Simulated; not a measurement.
A run: IrO2 with a change (strain tensor (xx, yy, zz, yz, xz, xy) = (−0.25, +0.69, +0.63, −0.38, −1.22, +0.92) %); plane-wave PAW DFT at the r2SCAN level (500 eV), no spin-orbit coupling, earlier PAW set.

Input:

Input:
```yaml
crystal:
  lattice:
    - [4.4764142516, 0.041061845, -0.0547491267]
    - [0.041061845, 4.5185980049, -0.016828625]
    - [-0.0385726259, -0.0118563399, 3.1816092958]
  atoms:
    - { symbol: Ir, position: [0, 0, 0] }
    - { symbol: Ir, position: [0.5, 0.5, 0.5] }
    - { symbol: O, position: [0.308594489, 0.308594489, 0] }
    - { symbol: O, position: [0.808594489, 0.191405511, 0.5] }
    - { symbol: O, position: [0.191405511, 0.808594489, 0.5] }
    - { symbol: O, position: [0.691405511, 0.691405511, 0] }
basis: { ecutwfc: 500, ecutrho_ratio: 4, xc_grid: 4, fft_grid_basis: typed }
kpoints: { mp_grid: { grid: [11, 11, 15] } }
hamiltonian:
  xc: r2scan
  dispersion: none
  pseudopotentials: { paw: { folder: ./paw }, kind: paw }
scf: { occupations: { method: fermi_dirac, width: 0.05 }, convergence: { dr2_threshold: 0.0000000006 } }
relax: { f_tol: 0.005, max_steps: 50 }
output: { forces: true, stress: true }
checkpoint: { write: state.ck, write_every: 1000 }
```

Output (explanatory and most iteration lines left out):

```
Relaxation: its limit of steps is 50 (relax.max_steps)
Pseudopotential: Ir, paw, valence charge 17
Pseudopotential: O, paw, valence charge 6
Crystal: 6 atoms, lattice volume = 64.339 Å³
Basis set: ecut = 500 eV, 1629 PW (Γ), exchange–correlation on 144×144×96 points (64 copies of the dense FFT grid, shifted against one another)
Bands: 35, of which v1, the nominal top of the filled ones, is band 29 counted from 1 (28 counted from 0)
Symmetry: 2 space group operations
Space group: P-1 (ITA 2), of the structure as read, at distance tolerance 4.0e-5 Å
k-points: 908 of 1815
Functional: x = r2scan, c = r2scan; τ floored in thin density (d = 2e-4 eV/Å³)
SCF iter   1: F=—  HF=-26169.009666 eV  |F-HF|=—  |Δ(HF+E_count)|=         —  Δρ=9.39e-2  dr2=2.02e0  dr2_τ=4.73e-1  ethr=3.10e-3  ⟨swp⟩=6.0  Hψ=121281  notcnv=0
SCF iter   2: F=—  HF=-26169.492130 eV  |F-HF|=—  |Δ(HF+E_count)|=   4.82e-1  Δρ=5.48e-2  dr2=6.21e-1  dr2_τ=5.88e-2  ethr=3.10e-3  ⟨swp⟩=2.0  Hψ=43184  notcnv=0  defer=637
SCF 1 converged in 12 iterations: F = -26169.671080 eV  dr2 = 7.24e-11
relax step   1: F+E_penalty+E_count = -26169.67108000 eV  Δ(F+E_penalty+E_count) = +0.000e0 eV  max|allowed force component| = 2.974e-1 eV/Å  Δτ_max = 0.0000 Å  (12 SCF iters, accepted)
Crystal: 6 atoms, lattice volume = 64.339 Å³
SCF iter   1: F=—  HF=-26169.675493 eV  |F-HF|=—  |Δ(HF+E_count)|=         —  Δρ=1.77e-3  dr2=7.22e-4  dr2_τ=1.14e-2  ethr=1.21e-6  ⟨swp⟩=2.0  Hψ=96699  notcnv=0  defer=876
SCF iter   2: F=—  HF=-26169.677167 eV  |F-HF|=—  |Δ(HF+E_count)|=   1.67e-3  Δρ=2.91e-4  dr2=2.17e-5  dr2_τ=1.36e-5  ethr=1.21e-6  ⟨swp⟩=2.0  Hψ=50146  notcnv=0  defer=876
SCF 2 converged in 7 iterations: F = -26169.677164 eV  dr2 = 3.45e-10
relax step   2: F+E_penalty+E_count = -26169.67716389 eV  Δ(F+E_penalty+E_count) = -6.084e-3 eV  max|allowed force component| = 1.167e-1 eV/Å  Δτ_max = 0.0107 Å  (7 SCF iters, accepted)
Crystal: 6 atoms, lattice volume = 64.339 Å³
SCF iter   1: F=—  HF=-26169.677482 eV  |F-HF|=—  |Δ(HF+E_count)|=         —  Δρ=1.16e-3  dr2=2.09e-4  dr2_τ=5.30e-3  ethr=5.82e-6  ⟨swp⟩=2.0  Hψ=69802  notcnv=0  defer=876
SCF iter   2: F=—  HF=-26169.678284 eV  |F-HF|=—  |Δ(HF+E_count)|=   8.02e-4  Δρ=1.79e-4  dr2=7.57e-6  dr2_τ=2.26e-6  ethr=3.60e-7  ⟨swp⟩=2.0  Hψ=58200  notcnv=0  defer=876
SCF 3 converged in 7 iterations: F = -26169.678283 eV  dr2 = 3.89e-11
relax step   3: F+E_penalty+E_count = -26169.67828331 eV  Δ(F+E_penalty+E_count) = -1.119e-3 eV  max|allowed force component| = 2.190e-3 eV/Å  Δτ_max = 0.0071 Å  (7 SCF iters, accepted)
Crystal: 6 atoms, lattice volume = 64.339 Å³
SCF iter   1: F=—  HF=-26169.678283 eV  |F-HF|=—  |Δ(HF+E_count)|=         —  Δρ=3.13e-7  dr2=3.89e-11  dr2_τ=3.47e-12  ethr=1.00e-12  ⟨swp⟩=2.0  Hψ=131349  notcnv=0  defer=855
SCF iter   2: F=-26169.678283 eV  HF=-26169.678283 eV  |F-HF|=3.64e-12  |Δ(HF+E_count)|=  3.64e-12  Δρ=1.51e-7  dr2=1.15e-11  dr2_τ=6.26e-13  ethr=1.00e-12  ⟨swp⟩=3.0  Hψ=77339  notcnv=0
SCF 4 converged in 2 iterations: F = -26169.678283 eV  dr2 = 1.15e-11
SCF converged after 2 iterations
Free energy (F): -26169.678283 eV
Internal energy: -26169.654538 eV  (E = F + TS)
E sigma→0 (E₀):  -26169.666411 eV
Entropy (-TS):   -0.023745 eV (-3.957 meV/atom)
Fermi energy:    13.948325 eV
--- Forces (eV/Å), atoms counted from 1 ---
  atom   1  Ir     0.00000000     0.00000000     0.00000000
  atom   2  Ir     0.00000000     0.00000000     0.00000000
  atom   3  O     -0.00219062     0.00029460     0.00132304
  atom   4  O      0.00123678    -0.00218244     0.00153959
  atom   5  O     -0.00123678     0.00218244    -0.00153959
  atom   6  O      0.00219062    -0.00029460    -0.00132304
--- Stress (GPa, compression-positive) ---
       -2.162377      -3.997570       2.815400
       -3.997570      -2.734065       0.838854
        2.815402       0.838855      -4.917717
  P = ⅓ Tr σ = -3.2714 GPa (-32.714 kbar)
--- Relaxed structure (3 steps of the walk, 3 accepted, 0 SCFs on fresh bases) ---
  atoms:
    - { symbol: Ir, position: [9.24686437927106e-21, 2.7405229320250634e-22, 1.3646921991337013e-19] }
    - { symbol: Ir, position: [0.5, 0.49999999999999994, 0.5] }
    - { symbol: O, position: [0.307895629463565, 0.3096088015431464, -0.005305890767038395] }
    - { symbol: O, position: [0.8083151298899701, 0.1899978885453498, 0.497018999038492] }
    - { symbol: O, position: [0.19168487011002974, 0.8100021114546501, 0.5029810009615079] }
    - { symbol: O, position: [0.692104370536435, 0.6903911984568535, 0.005305890767038397] }
```

Without a gap, meshes like the base's 11×11×15 leave anisotropic stresses uncertain by several tenths of a GPa, and small strain energies with them. Whether these cells are dynamically stable was not tested. No Hubbard U is applied, and correlation can decide whether such a compound is a metal. The final runs are not spin-polarised. The cell was made from IrO2 in the rutile structure (space group P4_2/mnm, No. 136) by this change: strain tensor (xx, yy, zz, yz, xz, xy) = (−0.25, +0.69, +0.63, −0.38, −1.22, +0.92) %.
